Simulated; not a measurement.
## Amorphous Zr20O42Si

The cell was made by melting and quenching with the CHGNet potential and then relaxed with DFT. O atoms were pushed apart under 1.9 Å during the dynamics, to hinder bonds among them. The hot cell started wider than the set density and was brought back towards it in steps. It is the lowest in DFT energy of 2 quenches. It is a model cell: composition and starting density were chosen by hand, and all elements were melted together. No dispersion term was used. Cycles of charging and discharging annealed it further.

Methods: PBE, scalar-relativistic without spin-orbit coupling; r2SCAN, scalar-relativistic without spin-orbit coupling; HSE06, scalar-relativistic without spin-orbit coupling. Geometry, pressure, stress and energy are those of the PBE run. Its sampling: a 2×2×2 Γ-centred mesh; Fermi-Dirac width 0.02 eV; no spin polarisation. Other functionals are single points at the zone centre (r2SCAN at 500 eV; exact exchange cut at the cell's faces), free to take moments where seeds were set. At PBE the levels at the filled edge of the gap are localised (band-tail or defect states).

The number of atoms in the cell comes out as 63. The density (held, not predicted) is 5.14 g/cm³ and the volume per atom is 12.95 Å^3. The pressure on a 2×2×2 Γ-centred mesh comes out as -0.15 GPa, the largest force and stress component on that mesh (the relaxation ran on the zone centre alone) comes out as 0.11 eV/Å and 0.7 GPa and the energy relative to monoclinic ZrO2 + ZrSiO4 (I4_1/amd) (lowest mix at this level among the phases computed, not always the ambient ones) is 0.169 eV/atom. The level gap on a 2×2×2 Γ-centred mesh (PBE) comes out as 3.43 eV, the level gap at the zone centre (PBE) is 3.48 eV and the level gap at the zone centre (r2SCAN) is 3.93 eV. The level gap at the zone centre (HSE06) comes out as 5.02 eV.

Neighbours within Zr-Zr 3.41 Å, Zr-O 2.78 Å, Zr-Si 2.93 Å, O-O 1.58 Å, O-Si 2.12 Å, Si-Si 2.60 Å count as bonded. Two cations that share two anions don't count as bonded, nor two that share one unless they lie closer than Zr-Zr 3.32 Å, Zr-Si 2.85 Å, Si-Si 2.38 Å.

```yaml
Mean coordination of Zr by anions: 6.55 (2 with 5, 8 with 6, 7 with 7, 3 with 8)
Mean coordination of O: 3.21 (4 with 2, 25 with 3, 13 with 4)
Mean coordination of Si by anions: 4.00 (1 with 4)
Mean Zr-O bond: 2.180 Å (spread 0.156 Å, 131 counted)
Mean O-Si bond: 1.633 Å (spread 0.016 Å, 4 counted)
```

Its density started from a set value of 5.14 g/cm³. Cooling (nominally 300 K/ps over its main leg) ran many orders faster than in experiment, which tends to leave more defects and strain. Values belong to this one cell and scatter from quench to quench. The volume was held where the preparation left it and the shape relaxed, at a PBE pressure of -0.2 GPa (tension). Stress components on the final sampling reach 0.7 GPa. Cycles of charging lowered its energy after that relaxation.
